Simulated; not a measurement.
Candidates (primitive cells; geometry: cell and atoms relaxed with PBEsol):
A. InP (F-43m), a = b = c = 4.157 Å, α = β = γ = 60.00°
B. ZnS (F-43m), a = b = c = 3.7877 Å, α = β = γ = 60.00°
C. Si (Fd-3m), a = b = c = 3.8421 Å, α = β = γ = 60.00°
D. Ca3PN (Pm-3m), a = b = c = 4.662 Å, α = β = γ = 90.00°
E. ZnSe (F-43m), a = 3.983 Å, b = 3.983 Å, c = 3.983 Å, α = 60.00°, β = 60.00°, γ = 60.00°

Q: Put the candidates in order of electron conductivity mass, lowest first, for the program with PBEsol, rigid bands.

A: A (0.056 mₑ), E (0.102 mₑ), B (0.179 mₑ), C (0.28 mₑ), D (0.37 mₑ)

Masses are for dilute carriers at 300 K, harmonic means over directions unless an axis is named. Spin-orbit coupling is left out.

Formula and space group known from diffraction (Crystallography Open Database), not checked to be the room-temperature form: Ca3PN (Pm-3m).
